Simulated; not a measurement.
The parent structure is AlP in the zinc blende structure (space group F-43m, No. 216; a = 5.4786 Å).

The other end (x = 1) is BP in the zinc blende structure (space group F-43m, No. 216): 11.67 Å³/atom, gap 1.41 eV.

Computed with an electronic-structure code, r2SCAN, PAW, cutoff 500 eV, scalar-relativistic without spin-orbit coupling.

For the base:

Valence-band top at Γ: 0.00, 0.00, 0.00 eV

Modification: a fraction x = 0.5 of the Al sites is given to B, ordered in a cell of 8 atoms (starting symmetry Pmn2_1) and fully relaxed.

Starting cell:

```
AlBP2
1.0
    0.00000    -2.52574    -2.52574
   -5.05147     0.00000     0.00000
    0.00000     5.05147    -5.05147
P B Al
4 2 2
Cartesian
 -3.78860   3.78860  -6.31434
 -1.26287   3.78860  -3.78860
 -3.78860   1.26287  -3.78860
 -1.26287   1.26287  -1.26287
  0.00000   0.00000   0.00000
 -2.52574   2.52574  -5.05147
  0.00000   2.52574  -2.52574
 -2.52574   0.00000  -2.52574
```

Q: What happens to the mean first-shell distances?

A: The mean first-shell distances amounts to Al–P 2.331 Å (end compound 2.372 Å), B–P 2.035 Å (end compound 1.964 Å).

Q: How does this affect the valence-band top at Γ?

A: The valence-band top at Γ (three highest levels, from the VBM) goes from 0.00, 0.00, 0.00 eV to 0.00, -0.56, -0.63 eV.

Each cell is one ordered arrangement of few atoms, which overstates ordering effects compared with a random alloy. Whether these cells are dynamically stable was not tested.
